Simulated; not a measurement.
Data:

```yaml
crystal:
  lattice:
    - [3.88648, 0.00000, 0.00000]
    - [0.00000, 3.88648, 0.00000]
    - [0.00000, 0.00000, 5.82635]
  atoms:
    - { symbol: Cu, position: [0.50000, 0.50000, 0.00000] }
    - { symbol: Cu, position: [0.00000, 0.00000, 0.00000] }
    - { symbol: I, position: [0.50000, 0.00000, 0.29273] }
    - { symbol: I, position: [0.00000, 0.50000, 0.70727] }
```

Calculation: PBEsol+D3BJ with spin-orbit coupling, rigid bands (plane waves, PAW). Condition of this run: hydrostatic pressure 2 GPa (the target of the relaxation). How the cell was made: cell and atoms relaxed with PBEsol+d3bj, then loaded as said.

Problem. Predict the hole conductivity mass (n e² τ/σ) at 300 K, by direction if it differs.

Solution. 0.29 (x), 0.29 (y), 0.50 (z) mₑ.

Problem. Predict the electron conductivity mass (n e² τ/σ) at 300 K, by direction if it differs.

Solution. 0.165 (x), 0.165 (y), 0.26 (z) mₑ.

Problem. And the band gap?

Solution. 1.21 eV at this level; semilocal functionals usually fall short of the measured gap.

Rigid bands, one relaxation time for all states, no polarons. Geometry: cell and atoms relaxed with PBEsol+D3(BJ).

PBEsol with a dispersion correction tends to overbind, so the cell can come out too short, which can shift the gap either way: CuI under load (space group P4/nmm).
